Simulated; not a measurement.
Start from PbTe in the rock salt structure (space group Fm-3m, No. 225; a = 6.570 Å). Axes: x, y, z lie along the cube axes.

All numbers come from DFT with PBE, PAW potentials and a 420 eV plane-wave cutoff, no spin-orbit coupling.

Perturbation: strain tensor (xx, yy, zz, yz, xz, xy) = (−0.39, +0.73, +0.42, −0.52, −2.39, +0.40) %, atoms relaxed at fixed cell.

Question: How does this affect the stress?

Answer: The stress (xx, yy, zz, yz, xz, xy; compression positive) comes out as (0.36, -0.75, -0.43, 0.15, 0.68, -0.12) GPa.

No phonon test of stability was made.
